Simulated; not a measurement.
# BaTiO3, alloy series

Take BaTiO₃ in the cubic perovskite structure (space group Pm-3m, No. 221; a = 3.994 Å) as the base.

The other end (x = 1) is SrTiO₃ in the cubic perovskite structure (space group Pm-3m, No. 221): 11.93 Å³/atom, gap 2.26 eV.

Sr replaces a fraction x of Ba; each row is one arrangement (x, atoms in the cell, starting space group or random), fully relaxed.

Method: r2SCAN, no spin-orbit coupling.

Notes on the quantities. gap character: in this cell's own zone, which can be folded.

| variant | mixing energy | gap character | volume per atom |
|---|---|---|---|
| base | – | – | 12.74 Å³ |
| x(Sr) = 0.5, 10 atoms, Fm-3m | +8 meV/atom | direct at Γ | 12.35 Å³ |
| x(Sr) = 0.5, 10 atoms, P4/mmm (arrangement A: Ba and Sr layers alternate along c) | +1 meV/atom | indirect, M → Γ | 12.33 Å³ |
| x(Sr) = 0.5, 10 atoms, P4/mmm (arrangement B: Ba and Sr columns along c, in a checkerboard) | +4 meV/atom | indirect, Z → Γ | 12.34 Å³ |

Each cell is one ordered arrangement of few atoms, which overstates ordering effects compared with a random alloy. Whether these cells are dynamically stable was not tested. All final runs are without spin polarisation. Many cubic perovskites are stable only at high temperature; tilts and polar distortions were not tested. This is not the structure that BaTiO3 has at room temperature and ambient pressure. k-point labels follow each cell's own Brillouin zone.
